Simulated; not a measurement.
System: Ge-vacancy pair (Ge on one host Al site, one Al site vacant) in fcc Al (neutral cell). Level of theory: PBE, PAW (plane waves to 420 eV).

32-site cell at the relaxed PBE lattice, a 4×4×4 k-point mesh shifted by half a step, smearing 0.10 eV, spin-restricted, no finite-size correction. Static, classical nuclei. Forms of the defect that were not tried may lie lower. The order of the sites in energy changes with the mesh.

Barriers: single points on a 6×6×6 k-point mesh shifted by half a step at the bands' geometries.

The step: one Al atom jumps into the vacancy from a nearby Al site (Ge-vacancy distance between ideal sites 2.86 → 4.95 Å). Atoms about the jump, Cartesian Å from the middle of the jump, before and after:

```
atom     x0     y0     z0     x1     y1     z1
----  -----  -----  -----  -----  -----  -----
Al1   -0.98   0.97  -0.01   0.98  -0.97   0.01
Al2    1.01   0.98   1.99   0.99   1.01   2.00
Al3   -0.98  -1.02   1.99  -1.01  -0.98   1.99
Al4    1.01   0.99  -2.00   0.99   1.01  -2.00
Al5   -1.00  -1.00  -2.01  -1.02  -0.97  -1.99
Al6    1.01   3.01   0.01   0.98   2.99   0.01
Al7    3.01   0.97  -0.01   3.03   1.01   0.00
Al8   -1.00  -3.03   0.01  -1.02  -3.03   0.00
Al9   -3.03  -1.02  -0.01  -3.00  -0.99   0.00
Ge10   1.01  -2.96  -1.94   1.03  -3.03  -2.04
```

Give the saddle-point geometry and the barrier.


| atom | x | y | z |
|---|---|---|---|
| Al1 | 0.03 | -0.01 | 0.00 |
| Al2 | 1.05 | 1.05 | 2.17 |
| Al3 | -1.05 | -1.06 | 2.15 |
| Al4 | 1.05 | 1.05 | -2.17 |
| Al5 | -1.06 | -1.04 | -2.16 |
| Al6 | 0.97 | 2.93 | 0.01 |
| Al7 | 2.97 | 0.96 | 0.00 |
| Al8 | -0.97 | -2.98 | 0.01 |
| Al9 | -2.96 | -0.99 | 0.00 |
| Ge10 | 1.03 | -2.97 | -1.94 |
It lies 0.60 eV above the start and 0.47 eV above the end. The program found a first-order saddle point.
